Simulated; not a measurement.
How the cohesive energy of antifluorite Rb₂S moves with the method

No measured value is used here.

```csv
level (code),value (eV/atom),cell (Å³/atom)
LDA,3.00,35.48
PBE,2.55,40.05
r²SCAN,2.70,39.09
HSE06,2.54,39.28
PBE0,2.55,39.20
```

Each level is taken at its own relaxed cell. Cutoffs and k meshes differ between the levels. The program's density-functional and Hartree–Fock values are scalar-relativistic unless marked +SOC, with PAW data made under PBE.

The program is a quantum-chemistry and plane-wave code.
